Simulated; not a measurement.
## Point defects in InP

Take a 24-atom supercell of InP in the zinc blende structure (space group F-43m, No. 216; a = 5.878 Å) at its relaxed geometry as the base.

One neutral defect a cell, atoms relaxed at fixed cell.

The values are results of PBEsol/PAW, scalar-relativistic without spin-orbit coupling, not measurements.

| change | largest displacement of a host atom from its site in the perfect cell | total moment of the cell | pressure |
|---|---|---|---|
| perfect supercell | – | – | 0.0 GPa |
| N on a P site, symmetric start | 0.31 Å | 0.0 μB | -2.5 GPa |
| Li interstitial (started 2.55 Å from the nearest host atom) | 0.07 Å | 0.0 μB | 1.5 GPa |
| In on a P site (antisite) | 0.20 Å | 0.4 μB | 1.8 GPa |
| In vacancy | 0.25 Å | 1.2 μB | -1.8 GPa |

The magnetic state is the one reached from the starting moments; the real material's order can differ, and small cells can't hold many antiferromagnetic ones. In so small a cell the defect repeats every few ångströms: this is an ordered compound, not a dilute defect. The mesh was chosen for an insulator and is coarse for the gapless cells (Li interstitial, antisite and vacancy), so the fractional moments of the antisite and the vacancy are rough. Defects with a symmetric start kept the site's symmetry and may sit on a saddle; the others started slightly shaken. Seeded moments were not kept for N on a P site and the Li interstitial.
